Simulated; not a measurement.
## (AlAs)9/(GaAs)7 zinc blende (110) superlattice on InP

A (110) superlattice of 9 layers of AlAs and 7 of GaAs (both in the zinc blende type), in-plane lattice that of InP; the cell holds Al9As16Ga7.

The numbers are results of PBE (plane waves to 420 eV, PAW), not measurements. No spin–orbit coupling; PBE gaps are too small against experiment. Its k-point mesh 7×5×1, Fermi–Dirac width 0.01 eV.

period: 31.86 Å
in-plane lattice vector: 4.215 Å
strain of bulk AlAs held on this lattice, in plane and along the normal: +4.05 and +3.97 %, then -1.87 %
strain of bulk GaAs held on this lattice, in plane and along the normal: +3.74 and +3.66 %, then -1.51 %
PBE gap of the superlattice over the mesh and listed points off it: 0.24 eV

```
CELL_PARAMETERS angstrom
      4.21475     0.00000     0.00000
      0.00000     5.95575     0.00000
      0.00000     0.00000    31.86275
ATOMIC_POSITIONS crystal
  Al 0.00000 0.00318 0.00002
  As 0.50000 0.24580 0.00013
  Al 0.50000 0.50285 0.06233
  As 0.00000 0.74573 0.06232
  Al 0.00000 0.00236 0.12465
  As 0.50000 0.24583 0.12465
  Al 0.50000 0.50232 0.18701
  As 0.00000 0.74578 0.18699
  Al 0.00000 0.00231 0.24933
  As 0.50000 0.24574 0.24933
  Al 0.50000 0.50232 0.31166
  As 0.00000 0.74578 0.31167
  Al 0.00000 0.00236 0.37402
  As 0.50000 0.24583 0.37402
  Al 0.50000 0.50285 0.43634
  As 0.00000 0.74573 0.43635
  Al 0.00000 0.00318 0.49865
  As 0.50000 0.24580 0.49853
  Ga 0.50000 0.50336 0.56127
  As 0.00000 0.74839 0.56108
  Ga 0.00000 0.00335 0.62390
  As 0.50000 0.24837 0.62394
  Ga 0.50000 0.50398 0.68663
  As 0.00000 0.74843 0.68664
  Ga 0.00000 0.00403 0.74933
  As 0.50000 0.24847 0.74933
  Ga 0.50000 0.50398 0.81204
  As 0.00000 0.74843 0.81203
  Ga 0.00000 0.00335 0.87477
  As 0.50000 0.24837 0.87473
  Ga 0.50000 0.50336 0.93739
  As 0.00000 0.74839 0.93759
```
